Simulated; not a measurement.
Start from Mg2Ge in the anti-fluorite structure (space group Fm-3m, No. 225).

```xyz
3
Lattice="0.0000 3.2106 3.2106 3.2106 0.0000 3.2106 3.2106 3.2106 0.0000" Properties=species:S:1:pos:R:3 pbc="T T T"
Mg     1.6053     1.6053     1.6053
Mg     4.8159     4.8159     4.8159
Ge     0.0000     0.0000     0.0000
```

Cartesian axes are those of the cell as printed.

Calculations: PBE/PAW, scalar-relativistic without spin-orbit coupling.

Base values:

| Property | Result |
|---|---|
| Pressure | 0.0 GPa |
| Band gap | 0.17 eV |
| Shortest interatomic distance | 2.780 Å |

The change: the cell is compressed by 2.50 % along z with no lateral relaxation; the atoms relax in the strained cell.

Q: How does this affect the pressure?

A: The pressure (mean of the normal stresses, compression positive) goes from zero to 1.3 GPa.

Q: How does this affect the band gap?

A: The band gap goes from 0.17 eV to zero.

Q: How does this affect the energy relative to the base?

A: The energy goes up by 4.8 meV/atom.

Q: How does this affect the shortest interatomic distance?

A: The shortest interatomic distance shrinks by 0.0230 Å to 2.758 Å.

No phonon test of stability was made. All final runs are without spin polarisation. The zero or small gap of Mg2Ge can change with the level of theory.
